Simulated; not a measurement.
Start of a relaxation of cubic BaZrO3 (0 0 1) on zinc-blende GaSb (0 0 1) (film strained to the substrate, started from cuts of the bulks and a machine-learned relaxation; slabs Ga5Sb6 and Ba3O7Zr2, which can lie off the formulas), prepared with a machine-learned potential:

```
CELL_PARAMETERS angstrom
      4.39298     0.00000     0.03707
      0.00000     4.39298    -0.03988
     -1.58840     0.10512    29.05380
ATOMIC_POSITIONS crystal
  Ga 0.08865 0.97831 0.21252
  Ga 0.53623 0.49856 0.10599
  Ga 0.15559 0.98166 0.42712
  Ga 0.63115 0.47577 0.31964
  Ga 0.61212 0.50800 0.53468
  Sb 0.05485 0.47610 0.15968
  Sb 0.40182 0.99835 0.05822
  Sb 0.14591 0.47975 0.37329
  Sb 0.60557 0.97443 0.26623
  Sb 0.11837 0.54129 0.59029
  Sb 0.66594 0.00344 0.48076
  Ba 0.60262 0.06474 0.66621
  O  0.02557 0.59031 0.65912
  Ba 0.64009 0.07975 0.80800
  Zr 0.11172 0.57144 0.73321
  O  0.58354 0.57913 0.72965
  O  0.09987 0.08479 0.72979
  O  0.09710 0.58539 0.80228
  Ba 0.74457 0.08896 0.94802
  Zr 0.16538 0.58504 0.87838
  O  0.63598 0.58676 0.87450
  O  0.14866 0.08559 0.87494
  O  0.11970 0.58425 0.94586
```

All values below come from PBE (plane waves to 420 eV, PAW). No spin–orbit coupling; the runs are not spin-polarised. Its k-point mesh 5×5×1, Fermi–Dirac width 0.05 eV.

Held fixed: cell quantities a, b, gamma; free forces relaxed under 0.04 eV/Å.

**Question.** What does it relax into, and how much energy is released?

**Answer.** The energy falls by 0.975 eV, and the end has space group P1.

```
CELL_PARAMETERS angstrom
      4.39310    -0.00020     0.01895
      0.00010     4.39281    -0.05599
     -1.70715    -0.00265    28.92179
ATOMIC_POSITIONS crystal
  Ga 0.97195 0.06016 0.21828
  Ga 0.43373 0.55199 0.11041
  Ga 0.04918 0.07323 0.43262
  Ga 0.51085 0.56900 0.32545
  Ga 0.59006 0.60631 0.54119
  Sb 0.95351 0.55567 0.16539
  Sb 0.41537 0.04751 0.05814
  Sb 0.03030 0.56940 0.37939
  Sb 0.49146 0.06437 0.27220
  Sb 0.10656 0.40124 0.58708
  Sb 0.56878 0.09454 0.48678
  Ba 0.63752 0.97145 0.66341
  O  0.12787 0.58052 0.65397
  Ba 0.71893 0.01349 0.80609
  Zr 0.16781 0.50073 0.72930
  O  0.65147 0.51493 0.72433
  O  0.15284 0.03238 0.72505
  O  0.17072 0.53715 0.79755
  Ba 0.87369 0.03513 0.94935
  Zr 0.24864 0.52509 0.87393
  O  0.71069 0.52832 0.86795
  O  0.21518 0.03187 0.86975
  O  0.19386 0.53733 0.94075
```
